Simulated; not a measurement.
A 16-atom cell of (V,W)N started in the rock salt structure, site fractions V 0.500, W 0.500, short-range order -0.17 in the first shell of the mixed sites (0 is random, a negative value favours unlike neighbours), space group Cm at the end. The mixed sublattice has 8 sites.

The mixing enthalpy is taken against the end members in the rock salt type (which need not be the stable form of WN), relaxed in the same cell and mesh, with VN and WN held in the symmetric form, which may not be a minimum. The alloy was free to distort, so its mixing enthalpy and Ω can include energy gained by distortion and not by mixing alone.

These are PBE (plane waves to 420 eV, PAW) values and carry that method's errors. Spin–orbit coupling is left out; the runs are not spin-polarised. Its k-point mesh 5×5×5, Fermi–Dirac width 0.05 eV.

```csv
cell,energy at zero smearing (eV)
VN,-26386.890
WN,-86145.265
VWN2,-56269.102
```

### Question
Work out the mixing enthalpy per mixed site and the interaction parameter Ω of a regular solution.

### Answer
With x = 4/8 of the second end member, ΔH = [-56269.102 − 4/8 × (-26386.890) − 4/8 × (-86145.265)] / 8 = -378 meV against the separate end members. Ω = ΔH / x(1 − x) = -1512 meV.
